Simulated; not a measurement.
Terminations of the (115) surface of germanium, measured from the surface '2 pairs of surface atoms bonded, H on every dangling bond'. Atoms come from or go to: Br: ½ Br2(g), Cl: ½ Cl2(g), H: ½ H2(g). ΔE is the energy of forming the row's surface from that one (negative: more stable at these reservoirs); the vacuum level's shift is aligned on the shared bottom. No zero-point or thermal terms. These are constructed structures in small cells; real faces may alloy, dewet or reconstruct in larger ones, and not all known structures of the face are among them. Slabs of about 15 Å with all that they carry, Fermi-Dirac smearing of 0.025 eV. The slab gaps are widened by confinement in such thin slabs and aren't those of a thick crystal: PBE gives bulk germanium almost no gap. Bottom of the slabs: built like the top, H on every dangling bond, free. Relaxed from the named starts with such symmetry as they have, on meshes of like density; energies extrapolated to zero smearing; no spin-orbit coupling, no U. Spin-polarised runs, if any, are marked in brackets, and their order is one that fits the cell; the others ran without spin. Where a second, spin-polarised start was run, the lower counts. A dash marks a value that is undefined for that row (no clear gap, or no work function of a gapped slab) or was not read reliably on its mesh.

Level of theory: PBE (plane waves to 420 eV, PAW).

| surface | atoms added per 1x1 | ΔE per 1x1 (eV) | slab gap (eV) | shift of the vacuum level (eV) |
|---|---|---|---|---|
| 2 pairs of surface atoms bonded, H on all but both atoms of one pair (paired Ge at depth 1.1 Å) [spin start, no net moment] | -1 H | 0.50 | ? | 0.00 |
| 2 pairs of surface atoms bonded, Cl on every dangling bond | +3 Cl, -3 H | -4.16 | ? | 1.58 |
| unpaired: 0 pairs of surface atoms bonded, H on every dangling bond | +2 H | 0.29 | 0.93 | -0.02 |
| 2 pairs of surface atoms bonded, Cl on a paired Ge at depth 1.1 Å, H on the other 5 dangling bonds | +0.5 Cl, -0.5 H | -0.75 | ? | 0.35 |
| 2 pairs of surface atoms bonded, Cl on a paired Ge at depth 0.0 Å, H on the other 5 dangling bonds | +0.5 Cl, -0.5 H | -0.75 | 0.92 | 0.53 |
| 2 pairs of surface atoms bonded, H on 5 of 6 dangling bonds, none on a one-bond Ge at depth 0.8 Å [spin, 1.0 μB a cell] | -0.5 H | ? | 0.28 | 0.06 |
| 2 pairs of surface atoms bonded, Br on every dangling bond | +3 Br, -3 H | -3.27 | 0.85 | 1.22 |
| 2 pairs of surface atoms bonded, Cl on both atoms of one pair (paired Ge at depth 1.1 Å), H elsewhere | +1 Cl, -1 H | -1.48 | 0.90 | 0.60 |

### Question
Some entries are withheld; supply them.

### Answer

- 2 pairs of surface atoms bonded, H on all but both atoms of one pair (paired Ge at depth 1.1 Å) [spin start, no net moment], slab gap (eV): 0.63
- 2 pairs of surface atoms bonded, Cl on every dangling bond, slab gap (eV): 0.87
- 2 pairs of surface atoms bonded, Cl on a paired Ge at depth 1.1 Å, H on the other 5 dangling bonds, slab gap (eV): 0.91
- 2 pairs of surface atoms bonded, H on 5 of 6 dangling bonds, none on a one-bond Ge at depth 0.8 Å [spin, 1.0 μB a cell], ΔE per 1x1 (eV): 0.35
